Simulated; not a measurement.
# Effect of Li interstitial (started 2.22 Å from the nearest host atom), symmetric start on GaP

Base system: an 8-atom supercell of GaP in the zinc blende structure (space group F-43m, No. 216; a = 5.439 Å) at its relaxed geometry.

Perturbation: one Li atom is added in an open site, starting 2.22 Å from the nearest host atom, atoms relaxed at fixed cell.

Computed with PBEsol (PAW; 420 eV plane waves; no spin-orbit coupling), earlier PAW set. Settings: 5×5×5 k-points, 0.01 eV Fermi–Dirac smearing.

The pressure goes from zero to 3.9 GPa and the largest displacement of a host atom from its site in the perfect cell is 0.04 Å. The final site of the added atom amounts to 4 P at 2.39 Å and 6 Ga at 2.71 Å.

The magnetic state is the one reached from the starting moments; the real material's order can differ, and small cells can't hold many antiferromagnetic ones. In so small a cell the defect repeats every few ångströms: this is an ordered compound, not a dilute defect. A case with no gap was solved on a k-mesh chosen for an insulator, which is coarse for it. The defect started on the symmetric site and kept its symmetry, so it may sit on a saddle. Seeded moments were not kept for Li interstitial (started 2.22 Å from the nearest host atom). The defect cell is spin-polarised and ends with 0.0 μB.
